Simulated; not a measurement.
Consider a periodic stack without vacuum, beta tin (0 0 1) on cubic KTaO3 (0 0 1) (film strained to the substrate, started from cuts of the bulks and a machine-learned relaxation; slabs K8O20Ta6 and Sn12, which can lie off the formulas): substrate slab K8O20Ta6, film Sn12, surface cells [[-1, 1], [-1, -1]] and [[0, 1], [-1, 0]], film strained by -4.1 and -4.1 %, outermost planes KO/KO and Sn/Sn as cut, which need not be the usual terminations and can put a slab off its formula. Its relaxed structure:

```xyz
46
Lattice="5.6910 0.0001 0.0884 -0.0007 5.6917 0.0370 -0.7735 2.7856 26.8553" Properties=species:S:1:pos:R:3 pbc="T T T"
K      3.0663     2.6484     1.2800
K      0.1615     5.5628     1.2704
O      3.0285     5.5203     0.9630
O      0.2062     2.6979     0.9391
K      2.9717     2.6560     5.3406
K      0.1227     5.5062     5.3161
Ta     2.9995     5.5121     3.2987
Ta     0.1623     2.6758     3.2347
O      1.5846     1.2478     3.0686
O      4.4286     4.0948     3.1308
O      4.4288     1.2478     3.1112
O      1.5845     4.0947     3.0926
O      2.9728     5.5032     5.1443
O      0.1292     2.6605     5.0835
K      2.9024     2.6314     9.5082
K      0.0553     5.4784     9.4830
Ta     2.9358     5.4920     7.4760
Ta     0.0912     2.6468     7.4103
O      1.5163     1.2218     7.2238
O      4.3608     4.0684     7.2863
O      4.3609     1.2216     7.2673
O      1.5157     4.0681     7.2430
O      2.9058     5.4786     9.3197
O      0.0594     2.6323     9.2539
K      2.8367     2.5935    13.6689
K     -0.0239     5.4515    13.6587
Ta     2.8634     5.4616    11.6740
Ta     0.0207     2.6175    11.6099
O      1.4481     1.1944    11.4255
O      4.2915     4.0420    11.4900
O      4.2912     1.1938    11.4738
O      1.4472     4.0414    11.4418
O      2.8323     5.4479    13.5109
O     -0.0058     2.6052    13.4398
Sn     2.2972     4.7353    16.9992
Sn    -0.6145     4.7689    18.2177
Sn     0.1390     7.5891    19.3030
Sn     2.9825     7.5760    18.0750
Sn     2.0664     4.6003    20.1042
Sn    -1.0122     4.4190    21.7194
Sn     0.5555     6.8637    22.4042
Sn     3.2282     7.3752    21.2010
Sn     2.5315     5.2980    24.3402
Sn    -0.3969     5.6724    25.8176
Sn    -0.7428     8.5839    24.4945
Sn     2.1301     8.1482    25.8319
```

The stack was relaxed first with a machine-learned potential and then with PBE, and the result is one local minimum, with the in-plane cell held and forces under 0.04 eV/Å; the film can end far from its bulk form.

These are PBE (plane waves to 420 eV, PAW) values and carry that method's errors. Spin–orbit coupling is left out; the runs are not spin-polarised. Its k-point mesh 5×5×1, Fermi–Dirac width 0.05 eV.

**Question.** Work out from the relaxed coordinates above the interface's area, the period, the heights between the slabs and the contacts across the interfaces.

**Answer.** 
```
Property                                                                                  Result
-------------------------------------------------------------------------------  ---------------
interface area                                                                           32.4 Å²
period                                                                                   26.85 Å
heights between the nearest atoms of the two slabs at the two interfaces         3.31 and 1.94 Å
K–Sn contacts across the interfaces within 1.22 times the sum of covalent radii  12, mean 3.74 Å
O–Sn contacts across the interfaces within 1.22 times the sum of covalent radii   2, mean 1.99 Å
```
